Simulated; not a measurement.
## BeI2 (Ibam, No. 72)

Computed with PBE0 (PAW).

Run with plane-wave cutoff 500 eV, 6×6×6 k mesh, gaussian smearing 0.02 eV, scalar-relativistic PAW data made under PBE.

Cell: relaxed with r²SCAN: a = 6.314 Å, b = 11.685 Å, c = 6.088 Å, α = β = γ = 90.00°.

```json
{
  "band_gap": "5.76 eV (on the SCF k mesh)"
}
```

Note: cell and atoms aren't relaxed at this level (largest force component 0.13 eV/Å); the cell has widely spaced layers and the level no dispersion term, so their spacing and the moduli can rest on weak binding.

Spin–orbit coupling is not included; with these elements it can move the gap by several tenths of an eV or more.

The program is a quantum-chemistry and plane-wave code.
